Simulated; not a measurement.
Cell and atoms of amorphous Al$_{42}$O$_{63}$:

```
CELL_PARAMETERS angstrom
     10.36543     0.00000     0.00000
      0.00000    10.36543     0.00000
      0.00000     0.00000    10.36543
ATOMIC_POSITIONS crystal
  Al 0.61801 0.01817 0.28124
  Al 0.56216 0.78611 0.91917
  Al 0.62502 0.33438 0.26709
  Al 0.92056 0.34544 0.38283
  Al 0.84358 0.46986 0.60999
  Al 0.31294 0.53163 0.91794
  Al 0.12722 0.14256 0.26443
  Al 0.07674 0.14821 0.55905
  Al 0.18797 0.32796 0.75225
  Al 0.23138 0.82991 0.84257
  Al 0.16074 0.41112 0.17865
  Al 0.16708 0.49857 0.50285
  Al 0.53496 0.59392 0.12127
  Al 0.54464 0.17009 0.52722
  Al 0.40241 0.18946 0.16416
  Al 0.79920 0.99162 0.94693
  Al 0.88078 0.00181 0.17700
  Al 0.31742 0.04286 0.70055
  Al 0.13527 0.82498 0.53832
  Al 0.36958 0.46791 0.33281
  Al 0.78662 0.75518 0.71406
  Al 0.30087 0.00219 0.42848
  Al 0.98951 0.62127 0.32529
  Al 0.07010 0.62478 0.72632
  Al 0.94920 0.39132 0.88595
  Al 0.83626 0.81743 0.40794
  Al 0.57041 0.82765 0.53737
  Al 0.38688 0.95366 0.06205
  Al 0.50960 0.47061 0.55367
  Al 0.05234 0.63540 0.02893
  Al 0.34890 0.68324 0.64579
  Al 0.00476 0.97074 0.78630
  Al 0.12645 0.14067 0.97499
  Al 0.60864 0.02670 0.77177
  Al 0.69587 0.24591 0.99314
  Al 0.40179 0.76906 0.33092
  Al 0.47077 0.28905 0.78721
  Al 0.60432 0.52729 0.79101
  Al 0.14428 0.84501 0.15452
  Al 0.83016 0.45187 0.14334
  Al 0.78312 0.72543 0.12752
  Al 0.81036 0.20556 0.67938
  O  0.63060 0.94310 0.92586
  O  0.29029 0.11536 0.30388
  O  0.08508 0.28168 0.87909
  O  0.78666 0.96224 0.31930
  O  0.41076 0.05868 0.54438
  O  0.73646 0.14309 0.84916
  O  0.84455 0.89641 0.79655
  O  0.82068 0.68966 0.29422
  O  0.60060 0.36635 0.86641
  O  0.56083 0.26603 0.11413
  O  0.50065 0.30667 0.61932
  O  0.10401 0.24473 0.13187
  O  0.45587 0.55860 0.70717
  O  0.32713 0.37198 0.84128
  O  0.67289 0.50687 0.62301
  O  0.29289 0.10304 0.04258
  O  0.31357 0.85223 0.18011
  O  0.26762 0.83573 0.41295
  O  0.49957 0.03329 0.15920
  O  0.85102 0.86999 0.07422
  O  0.18209 0.65777 0.57297
  O  0.87600 0.60257 0.05895
  O  0.18928 0.50397 0.33001
  O  0.58805 0.17066 0.36033
  O  0.96887 0.50151 0.46136
  O  0.24595 0.65039 0.80664
  O  0.95611 0.10316 0.66988
  O  0.04885 0.22149 0.40060
  O  0.45265 0.11668 0.79330
  O  0.97924 0.04718 0.94534
  O  0.05380 0.99271 0.21180
  O  0.89921 0.62691 0.67511
  O  0.14569 0.00173 0.51348
  O  0.11219 0.44637 0.66010
  O  0.45898 0.69974 0.50428
  O  0.53637 0.88781 0.37161
  O  0.12743 0.79684 0.98530
  O  0.99916 0.77817 0.43733
  O  0.19570 0.52080 0.04804
  O  0.42407 0.61743 0.25083
  O  0.53491 0.42239 0.38357
  O  0.18716 0.01352 0.82575
  O  0.30891 0.85773 0.67927
  O  0.74064 0.79594 0.54519
  O  0.56582 0.87651 0.69816
  O  0.98656 0.45678 0.22610
  O  0.21707 0.19735 0.64916
  O  0.83717 0.30516 0.52912
  O  0.79498 0.32621 0.27110
  O  0.02301 0.54811 0.87780
  O  0.76959 0.10308 0.09642
  O  0.06860 0.70206 0.19648
  O  0.67449 0.68027 0.82999
  O  0.46826 0.58366 0.96462
  O  0.39426 0.84782 0.92808
  O  0.85711 0.36301 0.74982
  O  0.67279 0.10785 0.62208
  O  0.61544 0.74270 0.08945
  O  0.66047 0.49115 0.16508
  O  0.33263 0.34839 0.20799
  O  0.07128 0.81831 0.71718
  O  0.33667 0.46387 0.50517
  O  0.83733 0.34831 0.00744
```

Methods: PBE, scalar-relativistic without spin-orbit coupling; r2SCAN, scalar-relativistic without spin-orbit coupling. Neutral PBE cell, which sets geometry, pressure and energy: sampling: a 2×2×2 Γ-centred mesh; Fermi-Dirac width 0.02 eV; no spin polarisation.

Preparation: random packing, a CHGNet melt and quench, and a DFT relaxation. O atoms were pushed apart under 1.9 Å during the dynamics, to hinder bonds among them. The hot cell started wider than the set density and was brought back towards it in steps. It is the lowest in DFT energy of 2 quenches. It is a model cell: composition and starting density were chosen by hand, and all elements were melted together. No dispersion term was used. Its density started from a set value of 3.19 and ended at 3.19 g/cm³. The simulated quench (nominally 110 K/ps over its main leg) is rapid and tends to freeze in more defects than a deposited or slowly cooled glass has. A cell of this size samples the disorder only roughly. The volume was free in the relaxation, at fixed shape.

**Question.** Give the pressure, the energy against reference phases and the spacing of the highest filled and lowest empty levels.

**Answer.** 
- Pressure on a 2×2×2 Γ-centred mesh: 0.03 GPa
- Largest force and stress component on that mesh (the relaxation ran on the zone centre alone): 0.02 eV/Å and 2.0 GPa
- Energy relative to corundum (lowest mix at this level among the phases computed, not always the ambient ones): 0.142 eV/atom
- Level gap on a 2×2×2 Γ-centred mesh (PBE): 3.43 eV
- Level gap at the zone centre (PBE): 3.43 eV
- Level gap at the zone centre (r2SCAN): 4.08 eV
- Distance between the nearest levels spread over more than a fifth of the atoms or a third of the atoms of their main element (six at least) (PBE, zone centre): 4.03 eV

**Question.** At PBE and the zone centre, how localised are the states just below and above the Fermi level (participation number: the atoms over which a state spreads)?

**Answer.** The highest filled state is spread over 4.6 atoms' worth, largest on O87, with weights by element (charge in smoothed Voronoi cells) O 0.95, Al 0.05. The lowest empty state is spread over 79.3 atoms' worth, largest on O70, with weights by element (charge in smoothed Voronoi cells) O 0.59, Al 0.41.

At PBE the levels at the filled edge of the gap are localised (band-tail or defect states), and the nearest spread-out levels lie 4.0 eV apart at the zone centre.

Bonds are counted up to Al-Al 2.66 Å, Al-O 2.22 Å, O-O 1.58 Å. Two cations that share two anions don't count as bonded, nor two that share one unless they lie closer than Al-Al 2.59 Å.
